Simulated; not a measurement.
Abridged output:

```
Relaxation: its limit of steps is 60 (relax.max_steps)
Pseudopotential: Co, paw, valence charge 17
Pseudopotential: Si, paw, valence charge 4
Crystal: 3 atoms, lattice volume = 36.068 Å³
Basis set: ecut = 420 eV, 693 PW (Γ), exchange–correlation on 60×60×36 points (8 copies of the dense FFT grid, shifted against one another)
Bands: 17, of which v1, the nominal top of the filled ones, is band 13 counted from 1 (12 counted from 0)
Symmetry: 24 space group operations
k-points: 210 of 3211
Functional: x = pbesol(κ = 0.804, μ = 0.12345679012345678), c = pbesol(β = 0.046)
SCF iter   1: F=—  HF=-6335.325451 eV  |F-HF|=—  |Δ(HF+E_count)|=         —  Δρ=3.92e-2  dr2=4.47e-1  ethr=1.77e-3  ⟨swp⟩=5.3  Hψ=18533  notcnv=0
SCF iter   2: F=—  HF=-6335.302494 eV  |F-HF|=—  |Δ(HF+E_count)|=   2.30e-2  Δρ=2.27e-2  dr2=1.75e-1  ethr=1.77e-3  ⟨swp⟩=1.6  Hψ=5429  notcnv=0
SCF 1 converged in 7 iterations: F = -6335.289066 eV  dr2 = 4.97e-9
relax step   1: F+E_penalty+E_count = -6335.28906552 eV  Δ(F+E_penalty+E_count) = +0.000e0 eV  max|allowed force component| = 6.785e-17 eV/Å  Δτ_max = 0.0000 Å  P = +1.497 GPa  Ω = 36.068 Å³  (7 SCF iters, dr2 threshold 1.00e-7 eV, accepted)
[... steps on the carried basis left out ...]
relax step   5: F+E_penalty+E_count = -6335.28468875 eV  Δ(F+E_penalty+E_count) = +1.420e-4 eV  max|allowed force component| = 8.558e-17 eV/Å  Δτ_max = 0.0000 Å  P = +2.996 GPa  Ω = 35.755 Å³  stress off target by 1.27e-2 GPa  SCF on the basis re-selected at this cell (its energy is not comparable with the rows above)  (9 SCF iters)
SCF converged after 9 iterations
Free energy (F): -6335.284689 eV
Internal energy: -6335.259722 eV  (E = F + TS)
E sigma→0 (E₀):  -6335.272205 eV
Entropy (-TS):   -0.024967 eV (-8.322 meV/atom)
Fermi energy:    14.696397 eV
--- Forces (eV/Å), atoms counted from 1 ---
  atom   1  Co     0.00000000    -0.00000000     0.00000000
  atom   2  Si     0.00000000     0.00000000    -0.00000000
  atom   3  Si     0.00000000    -0.00000000     0.00000000
--- Stress (GPa, compression-positive) ---
        2.987333       0.000000       0.000000
        0.000000       2.987333      -0.000000
        0.000000      -0.000000       3.012000
  P = ⅓ Tr σ = 2.9956 GPa (29.956 kbar)
--- Relaxed structure (4 steps of the walk, 4 accepted, 1 SCFs on fresh bases) ---
  cell:  # Å, volume = 35.7549 Å³
    - [4.092978497415302, 2.8779102199459452e-11, -7.977215961759452e-34]
    - [-2.0464892487325743, 3.544623355890723, -1.020033982956005e-34]
    - [-6.4812403992316106e-34, -3.960758021752651e-34, 2.4644859136012918]
  atoms:
    - { symbol: Co, position: [-1.632208487450994e-35, -6.582848493408451e-36, 2.246371223873352e-35] }
    - { symbol: Si, position: [0.33333333333333326, 0.6666666666666666, 0.5] }
    - { symbol: Si, position: [0.6666666666666665, 0.33333333333333337, 0.5] }
```

What was computed, and what are the main results?

A relaxation of cell and atoms at a target pressure of 3 GPa, for CoSi2 in a hypothetical AlB2-type structure (space group P6/mmm, No. 191; the known CoSi2 is cubic, of the fluorite type), 3 atoms in the cell, with Kohn–Sham DFT with the PBEsol functional, run with PAW and 420 eV plane waves, no SOC. The last SCF converged to F = -6335.284689 eV, or -2111.7616 eV per atom, at a pressure of 3.00 GPa. The total energy compares only with runs of the same code, potentials and settings.

Relaxations keep the symmetry of their start, so a distortion to a lower symmetry or another phase is not found. Run without spin polarisation: CoSi2.

Keys are those of the program.
